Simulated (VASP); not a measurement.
# HfN: stress against strain

HfN (rock salt, Fm-3m, 11.653 Å³/atom and stress up to 0.09 GPa in the relaxed cell, cube axes along x, y and z) under an equal strain ε along x and y, with z held. PBE in VASP (plane waves, PAW), 600 eV, 18×18×18 Γ-centred mesh, Methfessel-Paxton smearing 0.10 eV; ions are relaxed, or left where forces stay under 0.02 eV/Å, within the symmetry of each cell. Stress is positive for a compressed cell.

Here s stands for strain and y for stress xx.

```csv
strain (%),stress xx (GPa)
-3.00,?
-1.50,11.42
-1.00,7.35
-0.50,3.51
0.00,-0.09
0.50,-3.45
1.00,-6.56
1.50,-9.47
```

Problem. Using a straight line, estimate the missing y at s = -3.00 from the other rows, showing the fit.

Solution. Means: s 0, y 0.387. About the means, the sum of products is -48.725 and the sum of squares of s is 7.0000; the slope is their ratio. Least squares gives y = 0.387 - 6.9607·s. Residuals (row less fit): 0.592, 0.002, -0.357, -0.477, -0.357, 0.014, 0.584; standard error 0.485 (degrees of freedom: 5). The slope gives the elastic constants C11 + C12 = about 700 GPa. At the withheld row, y = 0.387 - 6.9607 × (-3.0) = 21.269 GPa. The calculation gives 25.47 GPa, 4.201 GPa above the prediction (12.0 % of the range of y in the table). The row lies outside the fitted rows, so this is an extrapolation. From the scatter of the fitted rows alone, a prediction at this place has a standard error of 0.755 GPa, so the miss is 5.6 times that.

A polynomial of degree 2 through the 12 other runs of the series gives 25.09 there, so most of the miss is curvature that the fit leaves out. In a metal these values are sensitive to mesh and smearing; energies are taken to zero smearing, stresses follow the free energy. For HfN: the electron count is odd and the run is not spin-polarised, which forces a metal. Rows are the converged runs of the series near zero and its far end; series whose fitted rows scatter by over a few per cent of the range, as at a crossing or softening among them, aren't shown in this form, nor equations of state whose B0' disagrees with the runs' pressures. Most that stay on the fit to the last digits aren't either.
